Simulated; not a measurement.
Consider a 10-atom supercell of LaAlO3 (space group R-3c, No. 167; a = 5.413 Å, c = 13.193 Å (hexagonal axes)) at its relaxed geometry.

The values are results of PBE (PAW; 420 eV plane waves; spin-orbit coupling left out), not measurements.

One neutral defect a cell, atoms relaxed at fixed cell.

One change was made to it. Results:

The largest displacement of a host atom from its site in the perfect cell is 0.26 Å; the pressure goes from zero to 6.9 GPa.

Problem. Name the change that was made.
A. H interstitial (started 1.62 Å from the nearest host atom)
B. Al on a O site (antisite)
C. O on a La site (antisite)

Solution. A, H interstitial (started 1.62 Å from the nearest host atom). For comparison, the pressure in the other runs: Al on a O site (antisite) gives 30.5 GPa; O on a La site (antisite) gives -4.7 GPa.

The magnetic state is the one reached from the starting moments; the real material's order can differ, and small cells can't hold many antiferromagnetic ones. The cell is small, so the values are those of an ordered compound at a high defect concentration; dilute-limit values will differ. The mesh was chosen for an insulator and is coarse for the gapless case. Starting moments died away, wholly or in part, for Al on a O site (antisite); another magnetic solution may exist.
